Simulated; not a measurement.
**KTaO3 with two functionals, holes 7.0×10^21 cm⁻³**

Take KTaO3 in the cubic perovskite structure (space group Pm-3m, No. 221; a = 4.0232 Å) as the base.

(Cell as relaxed with PBE.)

Levels (PAW, earlier PAW set): PBE (420 eV, no SOC); r2SCAN (500 eV, no spin-orbit coupling).

Each level relaxes its own structure.

| base | PBE | r2SCAN |
|---|---|---|
| volume per atom | 13.02 Å³ | 12.70 Å³ |
| lattice parameter a | 4.023 Å | 3.989 Å |
| band gap | 2.17 eV | 2.64 eV |

Modification: holes 7.0×10^21 cm⁻³, on a uniform background at fixed cell.

| quantity | PBE | r2SCAN |
|---|---|---|
| shift of the gap caused by the change | +0.26 eV | +0.26 eV |
| gap character | indirect, R → Γ | indirect, R → Γ |
| gap between the host's bands | 2.43 eV | 2.90 eV |
| Fermi level relative to the doped band's edge (positive inside the band; to 0.05 eV) | +0.20 eV | +0.20 eV |

PBE's gap between the host's bands lies 0.47 eV below r2SCAN's; the two agree on the shift of the gap caused by the change, gap character and Fermi level from band edge. Neither level is exact; r2SCAN is the comparison here, not a measurement.

Carriers are added with a uniform compensating background; total energy and stress of such cells depend on the potential's zero and are not compared; many-body gap narrowing is missing at this level. Spin-orbit coupling, missing from the scalar runs, can matter with Ta. No phonon test of stability was made.
